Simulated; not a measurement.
```
CELL_PARAMETERS angstrom
      0.00000     3.18675     3.15156
      3.18675     0.00000     3.15156
      3.18675     3.18675     0.00000
ATOMIC_POSITIONS crystal
  Mg 0.75000 0.75000 0.75000
  Mg 0.25000 0.25000 0.25000
  Ge 0.00000 0.00000 0.00000
```

Calculation: PBEsol with spin-orbit coupling, rigid bands (plane waves, PAW). Condition of this run: uniaxial stress zz = 1 GPa (compression positive) (the target of the relaxation). Cell: cell and atoms relaxed with PBEsol, then loaded as said.

Task: Is this a good metal at this level?

Result: No. No gap shows, but r2SCAN opens one on the same cell, so the missing gap may be the functional's error (that test had no spin-orbit coupling). N(E_F) = 0.041 states/eV a cell at 300 K and the Drude plasma energy along the best axis is 0.30 eV, several times under that of a simple or noble metal.
